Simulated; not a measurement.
Se_Si in silicon (start: the Si site; 64-site cell, 2×2×2 shifted sampling). Computed with PBE, PAW (plane waves to 420 eV). Total energies of the localised charge states, counted from that of charge +1, and their image corrections (point charge with alignment); the host's valence-band maximum lies at 6.005 eV on the cells' energy zero and its gap is 0.61 eV.

```tsv
charge	moment (μB)	E − E(first) (eV)	correction (eV)
+1	1.0	0.000	0.224
0	not spin-polarised	6.610	0.000
```

Q: Derive the transition levels above the valence-band maximum and say which of them are thermodynamic.

A: A level is the Fermi energy at which two charges have equal formation energy: ε(q/q′) = [E(q′) + corr(q′) − E(q) − corr(q)] / (q − q′) − E_VBM.
ε(+1/0) = [(6.610 + 0.000) − (0.000 + 0.224)] / 1 − 6.005 = 0.38 eV
Thermodynamic levels at least 0.1 eV inside the gap: (+1/0) at 0.38 eV. They hold to tenths of an eV in this cell. Only the charges listed were compared. At charge −1 the carrier sat in host band states, shallow at most. Charge +2 has its level within 0.1 eV of a band edge or past it.
